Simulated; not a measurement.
## SiC: Si interstitial (started 1.78 Å from the nearest host atom)

Consider a 24-atom supercell of SiC in the zinc blende structure (space group F-43m, No. 216; a = 4.357 Å) at its relaxed geometry.

One thing is altered: a neutral Si interstitial (started 1.78 Å from the nearest host atom), atoms relaxed at fixed cell, starting from a slightly rattled geometry.

All numbers come from PBEsol (PAW; 420 eV plane waves; without spin-orbit coupling), earlier PAW set. k-mesh 5×3×5 (Γ-centred); smearing 0.01 eV (Fermi–Dirac).

```json
{
 "pressure": "8.7 GPa (base 0.0 GPa)",
 "gap_of_the_supercell": "zero (base 1.24 eV)",
 "final_site_of_the_added_atom": "4 C at 1.84–1.85 Å and 6 Si at 2.35 Å"
}
```

SiC itself is non-magnetic; other spin states of the defect were not ruled out. The cell is small, so the values are those of an ordered compound at a high defect concentration; dilute-limit values will differ. A case with no gap was solved on a k-mesh chosen for an insulator, which is coarse for it. Seeded moments were not kept for Si interstitial (started 1.78 Å from the nearest host atom). The defect cell is spin-polarised and ends with 0.0 μB.
